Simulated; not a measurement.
**PBE-D3(BJ) against r2SCAN+rVV10: hypothetical CdI2 type CeO2**

The parent structure is CeO$_{2}$ in the CdI2 type structure (space group P-3m1, No. 164; a = 3.6017 Å, c = 4.5230 Å; a hypothetical phase, not in the database extracts checked).

(Cell as relaxed with PBE-D3(BJ).)

Levels (PAW, earlier PAW set): PBE-D3(BJ) (420 eV, no spin-orbit coupling); r2SCAN+rVV10 (500 eV, no spin-orbit coupling).

Each level relaxes its own structure.

```json
[
 {"quantity": "volume per atom", "PBE-D3(BJ)": "16.94 Å³", "r2SCAN+rVV10": "…"},
 {"quantity": "lattice parameter a", "PBE-D3(BJ)": "3.602 Å", "r2SCAN+rVV10": "…"},
 {"quantity": "lattice parameter c", "PBE-D3(BJ)": "4.523 Å", "r2SCAN+rVV10": "…"},
 {"quantity": "band gap", "PBE-D3(BJ)": "2.23 eV", "r2SCAN+rVV10": "…"},
 {"quantity": "gap character", "PBE-D3(BJ)": "indirect, A–L (69 % along) → A", "r2SCAN+rVV10": "…"}
]
```

Q: Predict the r2SCAN+rVV10 column.

A: 
- volume per atom, r2SCAN+rVV10: 16.44 Å³
- lattice parameter a, r2SCAN+rVV10: 3.595 Å
- lattice parameter c, r2SCAN+rVV10: 4.407 Å
- band gap, r2SCAN+rVV10: 2.48 eV
- gap character, r2SCAN+rVV10: indirect, A–L → A (valence band maximum at k = (0, 0.364, -1/2) in the primitive reciprocal basis, on a line equivalent to A–L by symmetry)

PBE-D3(BJ)'s volume per atom lies 0.50 Å³ above r2SCAN+rVV10's (3.0 %); PBE-D3(BJ)'s lattice parameter a lies 0.007 Å above r2SCAN+rVV10's (0.2 %); PBE-D3(BJ)'s lattice parameter c lies 0.116 Å above r2SCAN+rVV10's (2.6 %); PBE-D3(BJ)'s band gap lies 0.256 eV below r2SCAN+rVV10's; they agree on the gap character: indirect, from a point on A–L to A, with the small shift along the line within the k-point sampling. Neither level is exact; r2SCAN+rVV10 is the comparison here, not a measurement.

No phonon test of stability was made. The final runs are without spin polarisation, as fits closed-shell Ce⁴⁺ (empty 4f shell) and O²⁻.
